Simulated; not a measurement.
We look at the energy of the reaction as written. Reaction: 2 cell B + 4 cell C → cell A. The sign is products less reactants.

Cell A: a sheet of composition Sn8O12 built on SnO (P4/nmm) (001), with 16 atoms on that crystal's sites, 20 atoms, square cell of 7.67 Å (58.9 Å²), symmetry P4mm, 4.1 Å thick under 16 Å of vacuum, in-plane vectors held at the crystal's; planes from bottom to top: Sn4 | O8 | Sn4 | O4, its two faces unlike (dipole correction applied); spin state with PBE: run without spin, k-point mesh 4×4×1.
```yaml
crystal:
  lattice:
    - [7.67168, 0.00000, 0.00000]
    - [0.00000, 7.67168, 0.00000]
    - [0.00000, 0.00000, 20.17701]
  atoms:
    - { symbol: O, position: [0.00000, 0.00000, 0.45451] }
    - { symbol: O, position: [0.25000, 0.25000, 0.45451] }
    - { symbol: Sn, position: [0.00000, 0.25000, 0.51087] }
    - { symbol: Sn, position: [0.25000, 0.00000, 0.39654] }
    - { symbol: O, position: [0.00000, 0.50000, 0.45451] }
    - { symbol: O, position: [0.25000, 0.75000, 0.45451] }
    - { symbol: Sn, position: [0.00000, 0.75000, 0.51087] }
    - { symbol: Sn, position: [0.25000, 0.50000, 0.39654] }
    - { symbol: O, position: [0.50000, 0.00000, 0.45451] }
    - { symbol: O, position: [0.75000, 0.25000, 0.45451] }
    - { symbol: Sn, position: [0.50000, 0.25000, 0.51087] }
    - { symbol: Sn, position: [0.75000, 0.00000, 0.39654] }
    - { symbol: O, position: [0.50000, 0.50000, 0.45451] }
    - { symbol: O, position: [0.75000, 0.75000, 0.45451] }
    - { symbol: Sn, position: [0.50000, 0.75000, 0.51087] }
    - { symbol: Sn, position: [0.75000, 0.50000, 0.39654] }
    - { symbol: O, position: [0.00000, 0.25000, 0.60154] }
    - { symbol: O, position: [0.00000, 0.75000, 0.60154] }
    - { symbol: O, position: [0.50000, 0.25000, 0.60154] }
    - { symbol: O, position: [0.50000, 0.75000, 0.60154] }
```

Cell B: a layer of SnO (P4/nmm), 4 atoms, square cell of 3.84 Å (14.7 Å²), symmetry P4/nmm, 2.4 Å thick under 16 Å of vacuum, in-plane vectors held at the crystal's; planes from bottom to top: Sn | O2 | Sn; all atoms within 0.5 Å of the crystal's sites, so no reconstruction; spin state with PBE: run without spin, k-point mesh 8×8×1.
```
SnO
1.0
    3.83584     0.00000     0.00000
    0.00000     3.83584     0.00000
    0.00000     0.00000    18.30524
O Sn
2 2
Cartesian
  0.00000   0.00000   9.15262
  1.91792   1.91792   9.15262
  0.00000   1.91792  10.32871
  1.91792   0.00000   7.97653
```

Cell C: a sheet of composition SnO2, 3 atoms, hexagonal cell of 3.22 Å (9.0 Å²), symmetry P-3m1, 2.0 Å thick under 16 Å of vacuum, in-plane vectors relaxed; planes from bottom to top: O | Sn | O; a model cell; spin state with PBE: run without spin, k-point mesh 12×12×1.
```xyz
3
Lattice="3.2153 0.0000 0.0000 -1.6076 2.7845 0.0000 0.0000 0.0000 18.0000" Properties=species:S:1:pos:R:3 pbc="T T T"
O      0.0000     1.8563     7.9846
Sn     0.0000     0.0000     9.0000
O      1.6076     0.9282    10.0154
```

Plane-wave PAW calculations with the program, its PAW set soft_1, cutoff 420 eV, 500 eV for r2SCAN. The structures are at rest with PBE+D3(BJ), within the held lattices; other levels are single points on them. HSE06 runs on coarser k-point meshes, mended by the PBE difference between the two meshes. Neutral cells; Fermi-Dirac smearing of at most 0.05 eV in the solids, energies taken to zero width. The lattices are those relaxed with PBE+D3(BJ) or held as stated, so at other levels the solids can be strained, which adds to the spread. Larger cells are relaxed from a start prepared with the learned potential CHGNet till forces fall under 0.03 eV/Å, which some starts already meet. A dispersion term (D3(BJ), or D4 for r2SCAN) was computed beside these levels and is taken off wherever the name lacks it. Nuclei at rest; no vibrational terms. No structure search was made; lower ones may exist. The runs are scalar-relativistic, without spin-orbit coupling. The cells' k-point meshes differ in density, so the last digit is unsettled. Cell A has symmetry P4mm and got no random move, so less symmetric positions, which may lie lower, weren't tried. Cell C has symmetry P-3m1 and got no random move, so less symmetric positions, which may lie lower, weren't tried.

Q: Predict the value from HSE06.

A: 10.77 eV, for 2 cell B + 4 cell C → cell A.

Q: What do the other levels give, and how wide is the spread?

A: 
```tsv
Functional	value (eV)	less HSE06
PBE	9.18	-1.59
PBE+D3(BJ)	9.16	-1.61
r2SCAN	10.63	-0.14
r2SCAN+D4	10.61	-0.16
```

The levels span 1.61 eV, from PBE+D3(BJ) (9.16) to HSE06 (10.77).
